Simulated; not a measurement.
PbTe: pressure series

The reference is PbTe in the rock salt structure (space group Fm-3m, No. 225; a = 6.442 Å).

Cell and atoms are relaxed at each pressure.

The values are results of plane-wave PAW DFT at the PBEsol level (unnamed code 420 eV), no spin-orbit coupling, not measurements.

For the base:

Band gap: 0.65 eV

Question: The aim is a band gap between 0.47 eV and 0.53 eV. Which of these changes reaches it?
A) P = 5 GPa
B) P = 0.7 GPa
C) P = 3 GPa

Answer: C, P = 3 GPa. It gives 0.51 eV; P = 0.7 GPa gives 0.61 eV; P = 5 GPa gives 0.42 eV. Changes not listed may reach it too

With Pb and Te present, leaving out spin-orbit coupling can shift gaps and masses markedly. Relaxations keep the symmetry of their start, so a distortion to a lower symmetry or another phase is not found.
